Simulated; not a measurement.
A periodic model of amorphous Si18O34 on rock-salt TiN (001): The frame is taken from a snapshot of dynamics held at 1485 K (mean kinetic temperature of the stretch 1439 K), run with the CHGNet potential and a short-range wall. O and N atoms were pushed apart under 1.9 Å during the dynamics, to hinder bonds among them. The film was packed at a set density and make-up, and crystal atoms are held in the hot stages. The stretch lasted under a few ps.

```xyz
116
Lattice="8.4938 0.0000 0.0000 0.0000 8.4938 0.0000 0.0000 0.0000 19.6502" Properties=species:S:1:pos:R:3 pbc="T T T"
N      2.5103     0.1327     0.1903
N      8.3864     2.4196     0.2469
N      2.4543     4.2157     0.3430
N      0.1288     6.2643     0.4565
N      6.4193     8.4698    19.5807
N      4.1732     2.1766     0.1605
N      6.6152     4.6260     0.1467
N      4.2669     6.3758    19.3173
N      2.3855     2.2551     2.4228
N      0.3302     0.2324     2.3050
N      1.9751     6.5214     2.5352
N      0.0071     4.2151     2.6519
N      6.4129     2.0862     2.3574
N      4.3824     8.4498     2.2231
N      6.4822     6.2159     2.3806
N      4.1962     4.3643     2.3744
N      2.1993     0.0865     4.7076
N      8.2848     2.1486     4.1710
N      2.2160     4.2058     4.8424
N      0.1358     6.3628     4.6385
N      6.4625     8.4692     4.4017
N      4.3634     2.2246     4.6551
N      6.4239     4.3269     4.5325
N      4.1021     6.1763     4.7126
N      2.2790     2.0376     6.7209
N      0.0141     0.0591     6.5681
N      1.8010     6.3455     7.0863
N      8.4821     3.9633     6.7604
N      6.5469     2.0410     6.6469
N      4.5279     0.0610     6.7001
N      6.4086     6.3263     6.6639
N      4.2923     4.3798     6.5634
Ti     0.0483     0.0714     0.2666
Ti     2.0768     2.1727     0.2330
Ti     0.1676     4.3982    19.4997
Ti     2.3275     6.2340     0.4416
Ti     4.4596     0.2183     0.1808
Ti     6.5122     2.1280     0.1824
Ti     4.5519     4.2811     0.2864
Ti     6.6388     6.5929    19.1957
Ti     0.0644     2.3790     2.2049
Ti     2.2396     0.1340     2.4378
Ti     0.0453     6.4778     2.3708
Ti     2.2660     4.5578     2.4968
Ti     4.5494     2.1142     2.3175
Ti     6.4791     0.0049     2.2657
Ti     4.1093     6.4135     2.5848
Ti     6.0341     4.2409     2.4717
Ti     0.0525     8.4792     4.4759
Ti     2.3452     2.3393     4.5528
Ti     8.4514     4.3155     4.5106
Ti     2.1890     6.5082     4.8065
Ti     4.3036     0.1360     4.5754
Ti     6.5278     2.1036     4.6609
Ti     4.3803     4.3439     4.4192
Ti     6.4187     6.4240     4.3647
Ti     0.1054     1.9050     7.1710
Ti     2.2937     0.0352     6.6816
Ti     0.0183     5.9209     6.5450
Ti     2.2352     4.0048     7.0110
Ti     4.4703     2.3397     6.9564
Ti     6.5557     8.4926     6.5721
Ti     4.3775     6.6239     6.8733
Ti     6.3667     4.0739     6.6649
Si     5.0231     7.3049    14.9738
Si     2.9404     2.2449    16.5177
Si     2.1697     8.3787    18.2603
Si     8.3810     1.6470    10.3123
Si     1.0171     4.2746    16.3352
Si     1.2475     4.4479    10.6773
Si     5.4471     1.8474    15.2943
Si     5.0316     1.5682    10.3357
Si     3.6763     6.4355    17.6261
Si     3.4836     3.1476    12.4957
Si     2.5275     6.3533     8.8418
Si     2.7047     0.5839    14.0340
Si     8.4773     7.1404    16.5594
Si     8.2088     7.1876    11.2412
Si     8.3233     0.0281    13.8094
Si     5.2096     6.8130    10.4910
Si     7.5253     3.0514    14.2328
Si     5.5486     4.8968    12.9838
O      4.3777     3.9545    13.5865
O      6.6400     1.9246    10.1797
O      7.3797     6.3734    17.5932
O      4.5696     2.0429    16.7909
O      0.4857     3.7126    14.9126
O      0.6295     5.9674    10.8304
O      2.2262     1.0403    15.5906
O      4.3692     6.1260     9.2110
O      5.6600     0.2608    15.5250
O      3.1940     2.0999    13.6985
O      6.7110     2.7172    15.6375
O      4.7910     8.3936    10.6505
O      7.8906     1.5391    13.6579
O      7.8279     7.1928    12.7223
O      0.8547     5.8772    16.0669
O      4.3646     2.1414     8.9838
O      0.4514     7.9598    17.7510
O      4.6791     6.5761    16.3869
O      8.0392     7.9011    15.2232
O      4.5617     2.5040    11.5882
O      6.8015     7.2447    10.2950
O      0.3360     3.1219    10.7451
O      2.2919     1.6590    17.8806
O      2.6763     3.7519    16.3857
O      4.9188     5.5354    11.6105
O      0.3382     0.1700    10.9999
O      2.0596     4.6147     9.3788
O      2.2808     4.0464    11.8728
O      5.8564     6.2679    14.0817
O      0.7443     1.5228     8.7786
O      0.3336     3.8993    17.7707
O      3.8221     7.7577    14.0243
O      6.9432     3.8448    13.0269
O      1.3913     8.2588    13.3224
```

These are PBE, scalar-relativistic without spin-orbit coupling (plane waves to 420 eV, PAW) values and carry that method's errors. Sampling: a 2×2×1 Γ-centred mesh; Fermi-Dirac width 0.1 eV; no spin polarisation.

### Question
What static pressure (without the ions' kinetic part) does the frame have on this sampling and cutoff?

### Answer
1.04 GPa

### Question
Give the forces on the atoms.

### Answer

```
atom     Fx     Fy     Fz
----  -----  -----  -----
N1    -3.88  -1.34   3.00
N2     2.10  -1.93  -0.85
N3    -2.65   1.27  -0.32
N4     0.70   1.98  -1.63
N5     1.16   2.13   0.96
N6     2.95   0.47   0.55
N7    -1.72  -2.41   0.10
N8     1.36   0.08  -0.34
N9    -1.78  -0.24  -0.20
N10   -3.16  -1.36  -0.28
N11    2.71   0.51   0.18
N12    0.90   2.04  -2.57
N13    2.05   0.88  -1.13
N14    0.13   0.90   0.75
N15   -1.15   1.87   0.44
N16   -0.66  -0.76  -0.53
N17    0.04   0.39  -1.35
N18    3.28   0.02   2.34
N19   -0.88   1.26  -0.69
N20   -1.37  -0.15  -0.83
N21   -0.32   0.62   1.25
N22   -0.21  -0.96  -0.62
N23   -0.41  -1.08   0.63
N24    2.16   4.05  -0.45
N25   -0.13   1.16   0.03
N26    0.89  -0.56  -0.33
N27    2.97  -0.28   0.17
N28    0.69   0.66   0.33
N29   -0.21   0.14   1.51
N30   -1.65   0.00   0.13
N31    0.65   0.25   0.46
N32   -0.04  -1.43   2.46
Ti33  -0.72  -0.03   0.82
Ti34   1.70   2.04   1.22
Ti35  -1.11  -0.47   1.02
Ti36  -0.45  -0.12  -0.25
Ti37   0.61  -0.64   0.54
Ti38  -0.99   0.44   0.76
Ti39  -1.23  -0.14   0.03
Ti40  -0.10  -2.40   1.45
Ti41   0.24  -1.46   1.95
Ti42   1.25  -0.41   0.60
Ti43  -0.50  -0.60   0.79
Ti44  -1.11  -3.86  -0.33
Ti45  -4.79  -0.30  -0.05
Ti46   0.19  -0.51   0.20
Ti47   1.54   1.14  -0.48
Ti48   7.17   1.10  -0.99
Ti49   0.50   0.74   0.13
Ti50  -0.35  -2.25  -0.30
Ti51   0.34  -1.36   0.42
Ti52  -0.76  -1.11  -0.89
Ti53   0.64  -0.63  -0.13
Ti54  -1.91  -0.08  -1.38
Ti55  -0.70  -1.99   2.32
Ti56   0.05  -0.33   1.90
Ti57   0.01   1.47  -1.62
Ti58  -0.41   0.63   0.12
Ti59  -2.37   2.10   1.59
Ti60   0.01   0.69  -2.00
Ti61  -1.22  -2.23   0.68
Ti62  -0.41  -0.69  -1.58
Ti63   1.07  -2.53  -1.14
Ti64   0.29   2.09  -1.49
Si65   0.70   1.27   0.86
Si66   2.37  -4.18   0.53
Si67   0.56   0.11  -4.92
Si68  -1.61  -1.55  -2.73
Si69   0.76   0.59   0.19
Si70  -0.42  -0.22   2.70
Si71  -3.45  -0.96   1.24
Si72   0.77  -1.08  -1.28
Si73  -2.08   0.87   1.93
Si74  -1.48   1.34   1.58
Si75  -0.32   0.79   0.85
Si76  -0.62  -2.36   1.24
Si77  -2.53  -4.23  -1.50
Si78  -1.78   1.26  -3.28
Si79   1.29  -3.35  -2.86
Si80   0.20   0.17  -0.77
Si81   3.43  -1.21   3.51
Si82   1.08   2.08   2.40
O83    0.97   2.73   0.05
O84    2.93  -1.24   0.40
O85   -1.47   0.08  -2.02
O86   -0.73   0.59  -1.41
O87   -2.07  -1.45  -1.38
O88    0.25  -1.97   0.28
O89    0.42  -0.60  -0.94
O90    0.22   0.53  -0.60
O91    0.61  -2.79  -0.78
O92   -2.16  -2.32  -1.57
O93    2.66   2.14  -0.05
O94   -1.44   1.65   0.52
O95   -0.18   0.75  -0.77
O96   -1.27   1.73   4.74
O97    1.23   0.31  -0.12
O98   -0.01  -0.30  -1.09
O99    4.94   5.20   3.98
O100   0.25  -0.38  -0.51
O101  -0.13   0.00   1.60
O102   0.97  -1.52  -2.08
O103   1.01  -2.16   0.22
O104  -0.67   0.18   0.55
O105  -1.75  -1.14   1.53
O106  -2.97   3.79  -0.80
O107   1.54   1.33  -0.46
O108   0.05   3.12  -1.33
O109   2.10   0.80  -4.78
O110   0.95  -0.25   1.04
O111   0.10  -2.84  -1.43
O112  -1.89   0.17   3.54
O113   0.50   0.20  -2.17
O114  -2.70   2.27  -0.77
O115  -2.25   3.26  -1.71
O116   2.07   2.30   1.58
```
(forces in eV/Å)
